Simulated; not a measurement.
Start of a relaxation of zinc blende GaAs, (001) cell, strained to InP +3.0% (held in plane at the lattice of InP strained by +3 %):

```yaml
crystal:
  lattice:
    - [4.34119, 0.00000, 0.00000]
    - [0.00000, 4.34119, 0.00000]
    - [0.00000, 0.00000, 5.47393]
  atoms:
    - { symbol: Ga, position: [0.00000, 0.00000, 0.00000] }
    - { symbol: As, position: [0.50000, 0.00000, 0.25000] }
    - { symbol: Ga, position: [0.50000, 0.50000, 0.50000] }
    - { symbol: As, position: [0.00000, 0.50000, 0.75000] }
```

Computed with PBE (plane waves to 420 eV, PAW). Scalar-relativistic, without spin–orbit coupling. Its k-point mesh 7×7×6, Fermi–Dirac width 0.01 eV.

Held fixed: cell quantities a, b, angles; free forces relaxed under 0.01 eV/Å.

### Question
What does it relax into, and how much energy is released?

### Answer
The energy falls by 0.004 eV, and the end has space group I-4m2, which the start had and the run cannot lower.

```yaml
crystal:
  lattice:
    - [4.34119, 0.00000, 0.00000]
    - [0.00000, 4.34119, 0.00000]
    - [0.00000, 0.00000, 5.39661]
  atoms:
    - { symbol: Ga, position: [0.00000, 0.00000, 0.00000] }
    - { symbol: As, position: [0.50000, 0.00000, 0.25000] }
    - { symbol: Ga, position: [0.50000, 0.50000, 0.50000] }
    - { symbol: As, position: [0.00000, 0.50000, 0.75000] }
```
